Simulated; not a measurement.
# What biaxial strain +1.00 %, plane normal [001], relaxed out of plane does to AlN

Base system: AlN in the zinc blende structure (space group F-43m, No. 216; a = 4.403 Å). Axes: x, y, z lie along the cube axes.

The change: biaxial strain +1.00 %, plane normal [001], relaxed out of plane (Cartesian); in-plane vectors clamped, the third vector and the atoms free.

Level of theory: PBE/PAW, scalar-relativistic without spin-orbit coupling. Γ-centred 13×13×13 mesh, Fermi–Dirac width 0.05 eV.

| quantity | base | changed | shift |
|---|---|---|---|
| volume per atom | 10.67 Å³ | 10.77 Å³ | +0.10 Å³ |
| space group | F-43m (No. 216) | I-4m2 (No. 119) | – |
| shortest interatomic distance | 190.7 pm | 191.3 pm | +0.6 pm |
| energy relative to the base (free energy F) | 0 meV/atom | +1.7 meV/atom | +1.7 meV/atom |
| band gap | 3.31 eV | 3.19 eV | -0.12 eV |
| gap character | – | indirect, Γ → M | – |
| smallest direct gap | 3.98 eV | 3.84 eV | -0.14 eV |
| electron mass | 0.53 mₑ along k, 0.33 mₑ across (at X) | 0.51 mₑ along k, 0.34 mₑ across (at X) | – |
| hole mass | – | 0.30 mₑ out of plane, 1.4 mₑ in plane (at Γ) | – |
| valence-band top at Γ (three highest levels, from the VBM) | 0.00, 0.00, 0.00 eV | 0.00, -0.08, -0.08 eV | – |
| valley order (the lowest conduction-band minima on the path, energy above the VBM, named in the base's zone) | X along ⟨100⟩ 3.31 eV; Γ 3.98 eV | X along [001] 3.19 eV; X along [100] 3.28 eV; Γ 3.84 eV | – |
| out-of-plane strain | – | -1.08 % | – |
| ratio −ε⊥/ε∥ | – | 1.08 | – |
| mean in-plane stress (compression positive) | – | -2.6 GPa | – |

Final structure (turned so that z lies along the plane normal):

```yaml
crystal:
  lattice:
    - [3.14465, 0.00000, 0.00000]
    - [0.00000, 3.14465, 0.00000]
    - [1.57233, -1.57233, 2.17776]
  atoms:
    - { symbol: Al, position: [0.00000, 0.00000, 0.00000] }
    - { symbol: N, position: [0.75000, 0.75000, 0.50000] }
```

Masses are band curvatures over ±0.01 Å⁻¹ around the edge. Along k means along the line from Γ to the band edge. Whether these cells are dynamically stable was not tested. This is not the structure that AlN has at room temperature and ambient pressure. Labels are those of the standard path for the cell's own space group.
